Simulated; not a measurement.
Consider a 24-atom cell of (Hf,Ti)O2 started in the monoclinic (baddeleyite) structure, site fractions Hf 0.500, Ti 0.500, short-range order -0.43 among the nearest mixed sites of the first mixed sublattice (0 is random, a negative value favours unlike neighbours), space group Pc at the end, its cell sheared by up to 3° against the end member's. Its start:

```yaml
crystal:
  lattice:
    - [9.86434, 0.00000, -1.54231]
    - [0.00000, 5.00265, 0.00000]
    - [0.11293, 0.00000, 5.37756]
  atoms:
    - { symbol: Hf, position: [0.14394, 0.46422, 0.71357] }
    - { symbol: Hf, position: [0.64394, 0.46422, 0.71357] }
    - { symbol: Ti, position: [0.37645, 0.53658, 0.29791] }
    - { symbol: Ti, position: [0.87646, 0.53658, 0.29791] }
    - { symbol: Ti, position: [0.37645, 0.96342, 0.79791] }
    - { symbol: Ti, position: [0.87646, 0.96342, 0.79791] }
    - { symbol: Hf, position: [0.14394, 0.03578, 0.21357] }
    - { symbol: Hf, position: [0.64394, 0.03578, 0.21357] }
    - { symbol: O, position: [0.02574, 0.19695, 0.88115] }
    - { symbol: O, position: [0.52575, 0.19696, 0.88115] }
    - { symbol: O, position: [0.46161, 0.80347, 0.14007] }
    - { symbol: O, position: [0.96160, 0.80346, 0.14007] }
    - { symbol: O, position: [0.46161, 0.69654, 0.64007] }
    - { symbol: O, position: [0.96160, 0.69654, 0.64007] }
    - { symbol: O, position: [0.02574, 0.30304, 0.38115] }
    - { symbol: O, position: [0.52575, 0.30304, 0.38115] }
    - { symbol: O, position: [0.21831, 0.80111, 0.91210] }
    - { symbol: O, position: [0.71831, 0.80111, 0.91210] }
    - { symbol: O, position: [0.27394, 0.30066, 0.05519] }
    - { symbol: O, position: [0.77394, 0.30066, 0.05519] }
    - { symbol: O, position: [0.27394, 0.19933, 0.55519] }
    - { symbol: O, position: [0.77394, 0.19934, 0.55519] }
    - { symbol: O, position: [0.21831, 0.69889, 0.41210] }
    - { symbol: O, position: [0.71831, 0.69889, 0.41210] }
```

Computed with PBE (plane waves to 420 eV, PAW). Spin–orbit coupling is left out; the runs are not spin-polarised; PBE gaps are too small against experiment. Its k-point mesh 2×4×4, Fermi–Dirac width 0.01 eV.

**Question.** Predict the alloy's volume, bond lengths and gap.

**Answer.** 
| Quantity | Result |
|---|---|
| volume per atom | 11.10 Å³ |
| Hf–O bonds (within 1.22 times the sum of covalent radii) | 2.156 Å on average, from 2.072 to 2.272 (28) |
| O–Ti bonds (within 1.22 times the sum of covalent radii) | 2.028 Å on average, from 1.839 to 2.438 (24) |
| check of the structure type | not passed: over a tenth of the atoms count other neighbours than the ideal type within 1.2 times their shortest bond (scaled by covalent radii), so no mixing enthalpy is given |
| PBE gap over the mesh and listed points off it | 2.90 eV |
